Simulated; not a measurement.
TlBr under load (space group Pm-3m), r2SCAN+D4 with spin-orbit coupling, rigid bands. Condition of this run: hydrostatic pressure -2 GPa (the target of the relaxation). Band gap 2.01 eV, N_c = 5.78e18 cm⁻³ and N_v = 3.71e19 cm⁻³ at 300 K, conductivity masses of 0.374 mₑ (electrons) and 0.674 mₑ (holes). Take k_BT = 0.02585 eV.

**Question.** Find the intrinsic carrier density and the intrinsic Fermi level.

**Answer.** n_i = √(N_c N_v) exp(−E_g/2k_BT) = 1.46e19 × exp(−38.88) = 1.9e2 cm⁻³. The level lies (k_BT/2) ln(N_v/N_c) = 24 meV from mid-gap (positive towards the conduction band). Each 0.1 eV added to the gap lowers n_i by a factor of 6.9.

**Question.** A film of it is 8 nm thick. Estimate the confinement energies in an infinite well.

**Answer.** ħ²π²/(2m t²) = 0.376 eV·nm²/(m/mₑ × t²) gives 15.7 meV for electrons and 8.72 meV for holes, so the gap would widen to about 2.03 eV. Finite barriers and nonparabolic bands lower this, and with several valleys or bands the heaviest mass along the normal sets the lowest level, not this average.

**Question.** What thermal injection velocity √(2k_BT/πm) limits a ballistic channel?

**Answer.** 8.80e6 cm/s for electrons and 6.55e6 cm/s for holes, a ratio of √(m_h/m_e) = 1.34, for dilute carriers.

Rigid bands with the computed gap; masses take one relaxation time for all states. Geometry: cell and atoms relaxed with r2SCAN+D4.
